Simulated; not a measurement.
# A computed series for VN: alloy series

The parent structure is VN in the zinc blende structure (space group F-43m, No. 216; a = 4.383 Å; a model cell, its experimental status unchecked).

The other end (x = 1) is NbN in the zinc blende structure (space group F-43m, No. 216; a model cell, its experimental status unchecked): 13.16 Å³/atom, gap zero; this end may not be an ambient phase.

Nb replaces a fraction x of V; each row is one arrangement (x, atoms in the cell, starting space group or random), fully relaxed.

Computed with Kohn–Sham DFT with the PBEsol functional, run with PAW and 420 eV plane waves, scalar-relativistic without spin-orbit coupling.

Notes on the quantities. mixing energy: to 0.01 eV only: unlike meshes or grids; against an end that may be hypothetical. Both ends stay cubic by symmetry, while the alloy cells of lower symmetry can also gain energy by distorting, so a negative value need not mean that Nb and V favour mixing.

```json
[
 {"change": "base", "mixing energy": "–", "density": "5.12 g/cm³"},
 {"change": "x(Nb) = 0.25, 8 atoms, P-4m2", "mixing energy": "+0.01 eV/atom", "density": "5.62 g/cm³"},
 {"change": "x(Nb) = 0.25, 8 atoms, Cm", "mixing energy": "-0.01 eV/atom", "density": "5.66 g/cm³"},
 {"change": "x(Nb) = 0.333, 6 atoms, I-4m2", "mixing energy": "+0.01 eV/atom", "density": "5.76 g/cm³"},
 {"change": "x(Nb) = 0.5, 8 atoms, P-4m2", "mixing energy": "+0.02 eV/atom", "density": "6.02 g/cm³"},
 {"change": "x(Nb) = 0.75, 8 atoms, R3m", "mixing energy": "-0.03 eV/atom", "density": "6.47 g/cm³"},
 {"change": "x(Nb) = 0.75, 8 atoms, I-42m", "mixing energy": "0.00 eV/atom", "density": "6.43 g/cm³"},
 {"change": "x(Nb) = 0.75, 8 atoms, Cm", "mixing energy": "-0.06 eV/atom", "density": "6.48 g/cm³"}
]
```

The magnetic state is the one reached from the starting moments; the real material's order can differ, and small cells can't hold many antiferromagnetic ones. Each cell is one ordered arrangement of few atoms, which overstates ordering effects compared with a random alloy. Whether these cells are dynamically stable was not tested. Seeded moments were not kept for x(Nb) = 0.25, 8 atoms, P-4m2, the base, x(Nb) = 0.25, 8 atoms, Cm and x(Nb) = 0.333, 6 atoms, I-4m2 and more. Spin-polarised in the final run: NbVN2 (P-4m2) and, of the three Nb3VN4 cells, only the R3m one; the other runs are not.
